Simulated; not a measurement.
Model: alpha-Al2O3(0001), fully hydroxylated, (sqrt3 x sqrt3)R30 cell, 3 oxygen layers, lowest OH layer fixed; cell 8.3 x 8.3 Å at 120°; about 4 Å thick over the host's atoms, 18 atoms held. Method: PBE-D3(BJ) (plane waves to 420 eV, PAW). Sampling: 1x1x1 k points. The slab states were run without spin polarisation. Slab thickness, cell and mesh are as stated and are not converged limits. No zero-point or entropy terms are included. Each state was relaxed from one prepared geometry.

End state of this step: H2O attacks the fragment of TMB (once exchanged) and alkane forms. Atoms near the product:

```csv
atom,x (Å),y (Å),z (Å)
O(1),-1.694,2.823,6.149
O(2),3.060,2.833,6.201
O(4),0.845,4.167,6.147
O(6),-1.588,5.437,6.146
O(7),3.146,5.431,6.194
O(8),0.651,6.943,6.228
H(49),-0.718,2.819,6.188
H(52),1.233,4.336,7.016
H(54),-1.603,5.018,7.026
H(55),2.639,6.261,6.211
H(56),0.023,6.997,6.963
B(a0),3.358,8.444,7.734
C(a1),0.995,4.752,9.532
H(a2),1.269,4.258,10.471
H(a3),1.898,4.907,8.929
H(a4),0.536,5.723,9.752
C(a9),2.109,8.541,8.721
H(a10),1.280,7.891,8.415
H(a11),2.363,8.254,9.753
H(a12),1.745,9.581,8.771
O(b0),4.614,8.441,8.350
H(b1),0.277,4.127,8.988
H(b2),4.538,8.506,9.312
```

**Question.** What energy does it take to move CH4 into the gas, one a cell, with the surface relaxed behind it, and what are its closest contacts before it leaves?

**Answer.** 0.21 eV. Its closest contacts to the rest of the cell: H(a3)...H(52) 2.10 Å, H(b1)...H(52) 2.20 Å, C(a1)...H(52) 2.56 Å.

Here TMB is trimethylboron.
